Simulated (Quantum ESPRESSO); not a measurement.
## Quantum ESPRESSO run on LiBr (Fm-3m, 2 atoms in the cell): self-consistent single point

Method of the run: PBE, PseudoDojo standard norm-conserving (PBE) pseudopotentials (plane waves; Quantum ESPRESSO).

This input was run:

```fortran
&CONTROL
    calculation = 'scf'
    prefix = 'LiBr'
    outdir = './out'
    pseudo_dir = './'
    verbosity = 'high'
    tprnfor = .true.
    tstress = .true.
/
&SYSTEM
    ibrav = 0
    nat = 2
    ntyp = 2
    ecutwfc = 75
    occupations = 'smearing'
    smearing = 'gaussian'
    degauss = 0.00147
/
&ELECTRONS
    conv_thr = 1.0d-9
/
ATOMIC_SPECIES
Li     6.9400  Li.upf
Br    79.9040  Br.upf
CELL_PARAMETERS {angstrom}
   0.0000000000     2.7186060000     2.7186060000
   2.7186060000     0.0000000000     2.7186060000
   2.7186060000     2.7186060000     0.0000000000
ATOMIC_POSITIONS {angstrom}
Li    0.0000000000    0.0000000000    0.0000000000
Br    2.7186060000    2.7186060000    2.7186060000
K_POINTS {automatic}
11 11 11  0 0 0
```

The program printed (abridged):

```
     Message from routine setup:
     using ibrav=0 with symmetry is DISCOURAGED, use correct ibrav instead
     G-vector sticks info
     --------------------
     sticks:   dense  smooth     PW     G-vecs:    dense   smooth      PW
     Sum        1075    1075    313                23589    23589    3839

     bravais-lattice index     =            0
     lattice parameter (alat)  =       7.2654  a.u.
     unit-cell volume          =     271.1848 (a.u.)^3
     number of atoms/cell      =            2
     number of atomic types    =            2
     number of electrons       =        10.00
     number of Kohn-Sham states=            9
     kinetic-energy cutoff     =      75.0000  Ry
     charge density cutoff     =     300.0000  Ry
     scf convergence threshold =      1.0E-09
     mixing beta               =       0.7000
     number of iterations used =            8  plain     mixing
     Exchange-correlation= PBE
                           (   1   4   3   4   0   0   0)

     crystal axes: (cart. coord. in units of alat)
               a(1) = (   0.000000   0.707107   0.707107 )
               a(2) = (   0.707107   0.000000   0.707107 )
               a(3) = (   0.707107   0.707107   0.000000 )

     reciprocal axes: (cart. coord. in units 2 pi/alat)
               b(1) = ( -0.707107  0.707107  0.707107 )
               b(2) = (  0.707107 -0.707107  0.707107 )
               b(3) = (  0.707107  0.707107 -0.707107 )

     ./Li.upf
     Pseudo is Norm-conserving, Zval =  3.0
     Using radial grid of 1944 points,  4 beta functions with:

     ./Br.upf
     Pseudo is Norm-conserving + core correction, Zval =  7.0
     Using radial grid of 1098 points,  6 beta functions with:

     atomic species   valence    mass     pseudopotential
     Li                3.00     6.94000     Li( 1.00)
     Br                7.00    79.90400     Br( 1.00)

     48 Sym. Ops., with inversion, found

   Cartesian axes

     site n.     atom                  positions (alat units)
         1        Li     tau(   1) = (   0.0000000   0.0000000   0.0000000  )
         2        Br     tau(   2) = (   0.7071068   0.7071068   0.7071068  )

   Crystallographic axes

     site n.     atom                  positions (cryst. coord.)
         1        Li     tau(   1) = (  0.0000000  0.0000000  0.0000000  )
         2        Br     tau(   2) = (  0.5000000  0.5000000  0.5000000  )

     number of k points=    56  Gaussian smearing, width (Ry)=  0.0015
                       cart. coord. in units 2pi/alat
        k(    1) = (   0.0000000   0.0000000   0.0000000), wk =   0.0015026
        k(    2) = (   0.0642824   0.0642824  -0.0642824), wk =   0.0120210
        k(    3) = (   0.1285649   0.1285649  -0.1285649), wk =   0.0120210
   [... 53 lines left out ...]

     Dense  grid:    23589 G-vectors     FFT dimensions: (  45,  45,  45)

     Initial potential from superposition of free atoms

     starting charge       9.9954, renormalised to      10.0000

     Self-consistent Calculation

     iteration #  1     ecut=    75.00 Ry     beta= 0.70
     Davidson diagonalization with overlap

---- Real-time Memory Report at c_bands before calling an iterative solver
            76 MiB given to the printing process from OS
            43 MiB allocation reported by mallinfo(arena+hblkhd)
------------------
     ethr =  1.00E-02,  avg # of iterations =  5.1

     Threshold (ethr) on eigenvalues was too large:
     Diagonalizing with lowered threshold

     Davidson diagonalization with overlap

---- Real-time Memory Report at c_bands before calling an iterative solver
            78 MiB given to the printing process from OS
            46 MiB allocation reported by mallinfo(arena+hblkhd)
------------------
     ethr =  1.14E-04,  avg # of iterations =  3.5

     total energy              =     -46.09946754 Ry
     estimated scf accuracy    <       0.01127329 Ry

     iteration #  2     ecut=    75.00 Ry     beta= 0.70
     Davidson diagonalization with overlap

---- Real-time Memory Report at c_bands before calling an iterative solver
            88 MiB given to the printing process from OS
            49 MiB allocation reported by mallinfo(arena+hblkhd)
------------------
     ethr =  1.13E-04,  avg # of iterations =  2.0

     total energy              =     -46.10168546 Ry
     estimated scf accuracy    <       0.00090664 Ry

     iteration #  3     ecut=    75.00 Ry     beta= 0.70
     Davidson diagonalization with overlap

---- Real-time Memory Report at c_bands before calling an iterative solver
            89 MiB given to the printing process from OS
            50 MiB allocation reported by mallinfo(arena+hblkhd)
------------------
     ethr =  9.07E-06,  avg # of iterations =  2.7

     total energy              =     -46.10191428 Ry
     estimated scf accuracy    <       0.00006931 Ry

   [... 2 blocks of this kind left out ...]

     iteration #  6     ecut=    75.00 Ry     beta= 0.70
     Davidson diagonalization with overlap

---- Real-time Memory Report at c_bands before calling an iterative solver
            91 MiB given to the printing process from OS
            52 MiB allocation reported by mallinfo(arena+hblkhd)
------------------
     ethr =  1.34E-09,  avg # of iterations =  2.0

     total energy              =     -46.10192266 Ry
     estimated scf accuracy    <          1.6E-09 Ry

     iteration #  7     ecut=    75.00 Ry     beta= 0.70
     Davidson diagonalization with overlap

---- Real-time Memory Report at c_bands before calling an iterative solver
            92 MiB given to the printing process from OS
            53 MiB allocation reported by mallinfo(arena+hblkhd)
------------------
     ethr =  1.62E-11,  avg # of iterations =  2.0

     End of self-consistent calculation

          k = 0.0000 0.0000 0.0000 (  2975 PWs)   bands (ev):

   -41.9757 -11.2291   2.3266   2.3266   2.3266   7.4214  12.8732  12.8732
    12.8732

     occupation numbers
     1.0000   1.0000   1.0000   1.0000   1.0000   0.0000   0.0000   0.0000
     0.0000

          k = 0.0643 0.0643-0.0643 (  2963 PWs)   bands (ev):

   -41.9756 -11.1922   1.9782   2.3020   2.3020   7.7377  12.3763  12.8715
    12.8716

     occupation numbers
     1.0000   1.0000   1.0000   1.0000   1.0000   0.0000   0.0000   0.0000
     0.0000

   [... 54 blocks of this kind left out ...]

     the Fermi energy is     4.3687 ev

!    total energy              =     -46.10192266 Ry
     estimated scf accuracy    <          2.0E-10 Ry
     smearing contrib. (-TS)   =      -0.00000000 Ry
     internal energy E=F+TS    =     -46.10192266 Ry

     The total energy is F=E-TS. E is the sum of the following terms:
     one-electron contribution =      -8.33014585 Ry
     hartree contribution      =       6.37752491 Ry
     xc contribution           =     -13.81396471 Ry
     ewald contribution        =     -30.33533701 Ry

     convergence has been achieved in   7 iterations

     Forces acting on atoms (cartesian axes, Ry/au):

     atom    1 type  1   force =     0.00000000   -0.00000000    0.00000000
     atom    2 type  2   force =     0.00000000    0.00000000    0.00000000

     Total force =     0.000000     Total SCF correction =     0.000000

          total   stress  (Ry/bohr**3)                   (kbar)     P=       11.23
   0.00007636  -0.00000000  -0.00000000           11.23       -0.00       -0.00
  -0.00000000   0.00007636  -0.00000000           -0.00       11.23       -0.00
  -0.00000000  -0.00000000   0.00007636           -0.00       -0.00       11.23

   JOB DONE.
```

The run converged in 7 iterations.

The starting cell comes from a database of computed structures (which also holds hypothetical and non-ambient phases and stackings), without a prior relaxation at this level. Its lattice was rescaled by a random factor within 2.5 % of one.

Cost on one core of a shared machine: roughly 30 s.
